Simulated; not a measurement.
The reference is Pb in the fcc (Cu type) structure (space group Fm-3m, No. 225; a = 5.0400 Å; relaxed with 0.1 eV smearing). Axes: x, y, z lie along the cube axes.

The values are results of plane-wave PAW DFT at the PBE level (unnamed code 420 eV), spin-orbit coupling left out, not measurements.

Strains are applied to the cell and any free atomic positions relax.

One change was made to it. Results:

The shortest interatomic distance falls by 2.1 pm (356.4 pm → 354.3 pm); the energy stays essentially unchanged.

Problem. What was done to the base?
(A) uniaxial strain ε_yy = −1.69 %
(B) tensor shear ε_yz = +0.58 %
(C) uniaxial strain ε_zz = −4.20 %

Solution. B, tensor shear ε_yz = +0.58 %. For comparison, the shortest interatomic distance in the other runs: uniaxial strain ε_yy = −1.69 % gives 353.4 pm; uniaxial strain ε_zz = −4.20 % gives 349.0 pm.

Stability against distortions was not tested.
